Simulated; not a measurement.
**Response to strain in Te**

Base system: Te (space group P3_121, No. 152; a = 4.5211 Å, c = 5.9549 Å; made of chains). Axes: x lies along a and z along c of the hexagonal cell.

Strains are applied to the cell and any free atomic positions relax; under biaxial strain the out-of-plane vector relaxes too.

Levels (PAW, earlier PAW set): PBE (420 eV, scalar-relativistic without spin-orbit coupling); r2SCAN (500 eV, spin-orbit coupling left out).

The base cell above is that of PBE; each level relaxes its own structures.

Notes on the quantities. pressure: mean of the normal stresses, compression positive.

| case | pressure, PBE | pressure, r2SCAN |
|---|---|---|
| biaxial strain +0.61 %, plane normal [001], relaxed out of plane | -0.09 GPa | -0.07 GPa |
| biaxial strain +1.64 %, plane normal [001], relaxed out of plane | -0.22 GPa | (withheld) |
| biaxial strain +3.38 %, plane normal [001], relaxed out of plane | -0.39 GPa | -0.29 GPa |
| biaxial strain +3.71 %, plane normal [001], relaxed out of plane | -0.41 GPa | -0.31 GPa |
| isotropic strain −3.81 % | 4.1 GPa | 3.3 GPa |
| isotropic strain −0.82 % | 0.63 GPa | (withheld) |
| isotropic strain +2.50 % | -1.30 GPa | (withheld) |
| uniaxial strain ε_xx = −5.39 % | 1.43 GPa | 1.07 GPa |
| uniaxial strain ε_xx = −4.81 % | 1.23 GPa | (withheld) |
| uniaxial strain ε_zz = +0.72 % | -0.24 GPa | (withheld) |
| uniaxial strain ε_zz = +1.05 % | -0.36 GPa | -0.32 GPa |
| tensor shear ε_yz = +1.05 % | 0.04 GPa | (withheld) |

Problem. Complete the table.

Solution. 
- biaxial strain +1.64 %, plane normal [001], relaxed out of plane, pressure, r2SCAN: -0.16 GPa
- isotropic strain −0.82 %, pressure, r2SCAN: 0.51 GPa
- isotropic strain +2.50 %, pressure, r2SCAN: -1.18 GPa
- uniaxial strain ε_xx = −4.81 %, pressure, r2SCAN: 0.92 GPa
- uniaxial strain ε_zz = +0.72 %, pressure, r2SCAN: -0.22 GPa
- tensor shear ε_yz = +1.05 %, pressure, r2SCAN: 0.03 GPa

The two levels differ by at most about 0.7 GPa. Near ties aside, they put the cases in the same order.

A case with no gap was solved on a k-mesh chosen for an insulator, which is coarse for it. Whether these cells are dynamically stable was not tested. No dispersion term is included, though the crystal is made of layers, chains or molecules, so its spacings can come out too wide.
